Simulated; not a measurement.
A computed series for SnTe: pressure series

Take SnTe in the rock salt structure (space group Fm-3m, No. 225) as the base.

```
CELL_PARAMETERS angstrom
      0.00000     3.18483     3.18483
      3.18483     0.00000     3.18483
      3.18483     3.18483     0.00000
ATOMIC_POSITIONS crystal
  Te 0.00000 0.00000 0.00000
  Sn 0.50000 0.50000 0.50000
```

Cell and atoms are relaxed at each pressure.

Level of theory: r2SCAN (PAW, spin-orbit coupling left out).

Task: Only one of these keeps a band gap. Which?
A) pressure 15 GPa
B) pressure 22.5 GPa
C) pressure 0.9 GPa

Result: C, pressure 0.9 GPa. Computed: pressure 15 GPa: zero; pressure 22.5 GPa: zero; pressure 0.9 GPa: 0.07 eV

Spin-orbit coupling, missing from the scalar runs, can matter with Te. Load acts through the strain it causes; cell and atoms are relaxed under it. Stability against distortions was not tested. No other phases were tried under pressure. All final runs are without spin polarisation. The zero or small gap of SnTe may open or grow at a better level of theory.
